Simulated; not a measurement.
Functionals compared on the (10-10) surface of Y2C in its 1x1 cell (cut with top plane C + 2 Y, bottom plane C + 2 Y), outermost plane spacing 1.04 Å in the ideal cut, in the program (plane waves, PAW). The structure was relaxed with PBE; the other rows are single points on it, each with its references at the same level. Cutoff 420 eV (500 eV for r2SCAN).

Model: 33-atom slab, C11Y22, 10.4 Å thick at the start (thin: gaps and levels are the slab's own), 10x2x1 mesh, Fermi-Dirac 0.1 eV, dipole correction, all atoms relaxed; start symmetry kept, larger cells not searched; no spin, no spin-orbit, no U. These notes are the PBE run's.

| functional | surface energy (J/m²) | work function of the top face (eV) | rough cost of the single point |
|---|---|---|---|
| PBE | 1.59 | 3.31 | – |
| LDA | ___ | ___ | very roughly 5 core-minutes |
| PBEsol | 1.70 | 3.34 | around 5 core-minutes (rough) |
| RPBE | 1.50 | 3.20 | around 5 core-minutes (rough) |
| r2SCAN | 1.76 | 3.39 | about 11 core-minutes (a rough figure) |

Some entries are withheld; supply them.


- LDA, surface energy (J/m²): 1.74
- LDA, work function of the top face (eV): 3.49

The program is a quantum-chemistry and plane-wave code.
